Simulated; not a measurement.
Structure of liquid or glassy (it is in mid-quench) Ge22O40 (periodic cell): The frame is taken from the quench, at a set temperature of 1667 K (mean kinetic temperature of the ramp that ends there 1819 K), run with the CHGNet potential and a short-range wall. O atoms were pushed apart under 1.9 Å during the dynamics, to hinder bonds among them. The volume is set by the preparation, not predicted. It is a model cell: composition and starting density were chosen by hand, and all elements were melted together. Formal charges leave 8 electrons over. The stretch lasted under a few ps.

```
Ge11O20
1.0
    9.77381     0.00000     0.00000
    0.00000     9.77381     0.00000
    0.00000     0.00000     9.77381
Ge O
22 40
Cartesian
  9.06005   3.02200   0.98635
  3.32651   8.69641   5.53059
  2.23639   3.64090   2.04046
  6.51461   8.42256   0.78468
  2.72119   2.15427   4.65721
  9.25922   9.66589   1.03861
  8.70844   2.10832   5.93739
  6.95687   2.35185   3.17223
  8.91248   9.66388   3.68027
  3.55079   3.66748   8.84534
  8.32391   6.97132   7.37509
  5.58315   6.32328   5.77439
  5.16502   5.28384   2.02249
  4.00096   1.08830   1.82087
  2.74033   6.49963   7.79030
  0.76598   4.78840   6.33348
  4.36507   1.86554   6.90474
  1.35175   6.94461   3.88135
  3.07285   7.50433   1.44580
  6.71660   9.66704   7.33927
  0.42749   9.27345   8.07527
  6.60525   4.75886   9.20386
  2.60427   0.86008   6.20670
  3.18967   9.21110   1.41904
  5.69890   1.49674   1.72870
  2.76750   2.16346   1.11101
  4.86554   7.85496   5.28038
  9.55549   3.46553   6.62759
  2.56454   7.83864   6.74885
  3.24958   6.93503   9.39919
  4.79069   7.25259   2.09892
  5.80656   6.02652   0.35204
  5.34680   0.48951   6.51004
  0.85999   3.62604   0.82248
  3.68807   1.14516   3.76868
  8.17505   4.23447   9.76646
  3.58639   4.68673   1.74791
  9.28745   7.66359   8.55549
  8.82154   1.38541   0.37337
  1.60673   6.64995   2.05866
  1.75157   5.49014   4.98316
  7.08922   2.59998   5.16811
  9.60144   8.02860   4.12219
  8.24832   0.85678   7.25077
  5.89173   4.46242   3.28508
  8.25698   8.29032   0.78314
  3.47566   3.19016   5.98365
  1.82895   3.30354   3.78013
  4.36132   5.66015   6.90581
  5.66444   3.35123   8.50908
  9.64015   1.00524   4.94279
  6.93621   5.76112   7.70910
  1.57635   5.32112   7.87663
  7.21916   0.15241   3.18033
  7.30130   8.30889   6.41552
  8.50538   3.16792   2.69306
  1.07509   9.55039   9.69728
  9.17984   6.15861   6.08894
  2.53578   8.31765   3.95694
  3.48670   1.94814   8.52678
  0.47268   9.76678   2.37866
  6.22171   9.27792   8.95464
```

These are PBE, scalar-relativistic without spin-orbit coupling (plane waves to 420 eV, PAW) values and carry that method's errors. Sampling: the zone centre alone; Fermi-Dirac width 0.1 eV; no spin polarisation.

What static pressure (without the ions' kinetic part) does the frame have on this sampling and cutoff?

1.84 GPa

Give the forces on the atoms.


```csv
atom,Fx,Fy,Fz
Ge1,-2.31,0.39,-0.27
Ge2,1.00,1.94,-2.20
Ge3,-1.28,-1.65,-1.21
Ge4,-2.30,0.47,0.24
Ge5,-0.15,-0.91,4.13
Ge6,3.21,-1.49,-3.65
Ge7,-3.03,-1.62,-0.12
Ge8,-1.32,-0.23,1.50
Ge9,2.25,-1.84,1.48
Ge10,1.36,1.11,0.78
Ge11,-2.74,-1.15,-2.51
Ge12,0.63,-1.44,0.25
Ge13,0.99,4.57,-0.72
Ge14,-1.54,-2.37,1.17
Ge15,5.93,0.56,0.23
Ge16,-0.95,5.48,-0.61
Ge17,-3.06,0.27,1.60
Ge18,-1.67,2.31,0.13
Ge19,1.51,-0.47,-1.50
Ge20,2.49,-0.62,1.04
Ge21,0.98,0.15,-1.03
Ge22,0.05,-0.94,-3.48
O23,1.61,-0.99,-2.03
O24,0.99,3.30,-0.08
O25,0.47,0.87,0.31
O26,0.87,0.12,1.39
O27,-0.77,2.10,-0.45
O28,-0.17,-1.94,0.58
O29,-2.53,0.17,1.67
O30,-0.37,0.54,1.47
O31,-1.34,-2.48,0.93
O32,0.27,-1.94,1.45
O33,-1.33,1.11,-1.22
O34,2.27,1.60,1.04
O35,2.14,-1.44,-3.09
O36,0.62,-0.63,0.63
O37,-1.89,-0.24,-0.45
O38,1.30,0.51,0.49
O39,-1.66,2.67,-0.71
O40,0.02,-0.30,1.18
O41,-0.27,0.84,-0.78
O42,1.06,-0.55,-1.19
O43,-0.21,-1.29,0.37
O44,-0.25,1.66,-0.09
O45,1.25,-1.69,0.54
O46,0.69,-0.36,1.09
O47,1.01,-0.22,-0.71
O48,-1.35,0.99,-1.97
O49,-2.70,0.72,1.73
O50,-0.80,0.94,0.86
O51,0.28,0.12,-0.88
O52,1.49,0.94,0.46
O53,-3.00,-2.99,-0.90
O54,1.71,1.36,0.44
O55,0.97,-2.06,0.54
O56,-0.31,-0.76,-0.35
O57,-1.84,-0.39,0.40
O58,1.60,-1.62,0.08
O59,-0.20,-0.71,0.81
O60,0.96,-1.68,-2.10
O61,-0.36,1.19,3.12
O62,-0.26,0.03,0.18
```
(forces in eV/Å)
